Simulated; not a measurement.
Take C in the diamond structure (space group Fd-3m, No. 227; a = 3.560 Å) as the base. Axes: x, y, z lie along the cube axes.

Method: r2SCAN (PAW; 500 eV plane waves; no spin-orbit coupling), earlier PAW set.

For the base:

The pressure comes out as 0.0 kbar, the valence-band top at Γ comes out as 0.00, 0.00, 0.00 eV and the shortest interatomic distance comes out as 1.542 Å.

The change: a pure shear with ε_xy = ε_yx = 0.0096; the atoms relax in the strained cell.

### Question
What happens to the energy relative to the base, pressure, hole mass, valence-band top at Γ and shortest interatomic distance?

### Answer
The energy grows by 3.8 meV/atom; the pressure (mean of the normal stresses, compression positive) goes from zero to 1.9 kbar; the hole mass (principal values) is 0.20, 0.30, 1.9 mₑ (at Γ); the valence-band top at Γ (three highest levels, from the VBM) changes from 0.00, 0.00, 0.00 eV to 0.00, -0.03, -0.04 eV; the shortest interatomic distance decreases by 0.0092 Å (1.542 Å → 1.532 Å).

The levels and masses belong to the bands next to the band gap. Masses are band curvatures over ±0.01 Å⁻¹ around the edge. Whether these cells are dynamically stable was not tested.
